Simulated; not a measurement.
Start from Sn (space group I4_1/amd, No. 141; a = 5.833 Å, c = 3.158 Å).

Now apply this change: every Sn is replaced by C; the structure is relaxed again and ends as diamond (Fd-3m, a = 3.554 Å).

Levels (PAW): PBEsol (420 eV, no spin-orbit coupling); PBEsol+SOC (420 eV, noncollinear with spin-orbit coupling).

The geometry is relaxed with PBEsol.

- PBEsol lowest conduction level above the VBM at special points = X 4.63 eV; K 5.56 eV; U 5.56 eV; Γ 5.57 eV
- PBEsol gap character = indirect, Γ → Γ–X (75 % along)

Q: How does going to PBEsol+SOC change the lowest conduction level above the VBM at special points, hole mass and gap character?

A: The lowest conduction level above the VBM at special points changes from X 4.63 eV; K 5.56 eV; U 5.56 eV; Γ 5.57 eV to X 4.63 eV; K 5.55 eV; U 5.55 eV; Γ 5.56 eV; the hole mass (degenerate bands at Γ, along [100]) changes from 0.29, 0.29, 0.52 mₑ to 0.29, 0.41 mₑ; the gap character remains indirect, Γ → Γ–X (75 % along). The threefold valence maximum splits by Δso ≈ 13 meV.

Single points use the geometry relaxed with PBEsol. The spin-orbit shifts are approximate. Masses are band curvatures over ±0.01 Å⁻¹ around the edge. Whether these cells are dynamically stable was not tested. On relaxing, C left the parent's β-Sn structure for that of diamond. Labels are those of the standard path for the cell's own space group.
